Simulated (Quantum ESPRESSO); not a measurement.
# Effort and miss along a sweep of vacuum between outermost atoms (Å): a (101) slab of HgTe (cut from a parent of space group no. 216; 16 atoms in the cell)

Cell: a = 6.6109 Å, b = 9.3492 Å, c = 20.9791 Å, α = 90.00°, β = 90.00°, γ = 90.00°.

Method: PBE, GBRV 1.5 ultrasoft (PBE) pseudopotentials (plane waves; Quantum ESPRESSO 7.5).

Base settings: ecutwfc = 40 Ry; ecutrho = 200 Ry; occupations = smearing; smearing = gauss; degauss = 0.0073499 Ry; potentials = {Hg: hg_pbe_v1.uspp.F.UPF, Te: te_pbe_v1.uspp.F.UPF}; K_POINTS = automatic 3 2 1 0 0 0; tefield = true; dipfield = true; edir = 3.

Misses are taken against the tightest run, 28.0, which need not be fully converged itself.

The count of work is k-points × plane waves × bands × iterations; it is no time, and leaves out set-up, grids and terms that scale otherwise. Core times come from one kind of shared machine and are given to one figure; runs under 30 s give none.

The starting cell comes from a database of computed structures (which also holds hypothetical and non-ambient phases and stackings), without a prior relaxation at this level. The slab is cut from that crystal, and its faces are unrelaxed. Its lattice was rescaled in the plane by a random factor within 2.5 % of one. Spin-orbit coupling is off. Spin polarisation is off, though cut faces can carry moments; a gap of a slab can lie between surface states.

```tsv
vacuum between outermost atoms (Å)	largest difference in the force on any atom (eV/Å)	gap on the mesh less reference (eV)	count of work / reference	core time / reference (rough)
5.0	0.031	-0.076	0.36	0.2
6.0	0.009	-0.034	0.42	0.2
8.0	0.001	-0.005	0.43	0.2
10.0	0.000	-0.001	0.49	0.2
12.0	0.000	0.000	0.54	0.4
14.0	0.000	0.000	0.60	0.3
15.0	0.000	0.000	0.63	0.5
18.0	0.000	0.000	0.71	0.4
22.0	0.000	0.000	0.83	0.4
28.0	0.000	0.000	1.0	1
```

Coarsest setting among those run that, with all tighter ones, holds the force on any atom within 0.02 eV/Å of the reference: 6.0, off by 0.0093 eV/Å; it needs 0.42 of the reference's count of work and about 0.2 of the reference's time.

Coarsest setting among those run that, with all tighter ones, holds the force on any atom within 0.005 eV/Å of the reference: 8.0, off by 0.0012 eV/Å; it needs 0.43 of the reference's count of work and about 0.2 of the reference's time.

Left out of this page: 2 runs of the series unsound by tests on forces, stress, charge or solver warnings.
